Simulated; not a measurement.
We consider CsCl-type RuAl, described by PBEsol (plane waves, PAW).

Numerical settings: plane-wave cutoff 560 eV, 16×16×16 k mesh, Fermi–Dirac smearing 0.1 eV, perturbation theory, no spin polarisation, scalar-relativistic PAW data made under PBE.

Computed at the level's own relaxed cell.

Harmonic phonon frequencies (cm⁻¹; i marks an imaginary mode):

```csv
q point,frequencies
Γ,0 0 0 321 321 321
X,?
M,107 107 193 283 361 361
```

Question: Complete the blanks.

Answer: 
- X, frequencies: 164 164 213 294 294 339

No imaginary mode appears at these points.

The program is a quantum-chemistry and plane-wave code.
